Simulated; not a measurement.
A calculation on NbN (P-6m2, No. 187) returned lattice constant a 2.953 Å, lattice parameter c 2.876 Å, cohesive energy 6.94 eV/atom.

**Question.** Which level of theory produced these numbers?
A) PBE-D3(BJ)
B) r²SCAN+rVV10
C) PBE
D) r²SCAN

**Answer.** D, r²SCAN

The others give: r²SCAN+rVV10 2.947 Å, 2.872 Å, 7.19 eV/atom; PBE-D3(BJ) 2.936 Å, 2.864 Å, 7.77 eV/atom; PBE 2.961 Å, 2.882 Å, 7.27 eV/atom.

Unless a cell is named, each level is at its own relaxed cell (PBE 10.94, PBE-D3(BJ) 10.69, r²SCAN 10.86, r²SCAN+rVV10 10.80 Å³/atom).

The crystal itself was run without spin with r²SCAN+rVV10, PBE-D3(BJ), PBE, r²SCAN; a magnetic state was not tried in these runs.

The program's density-functional and Hartree–Fock values are scalar-relativistic unless marked +SOC, with PAW data made under PBE.
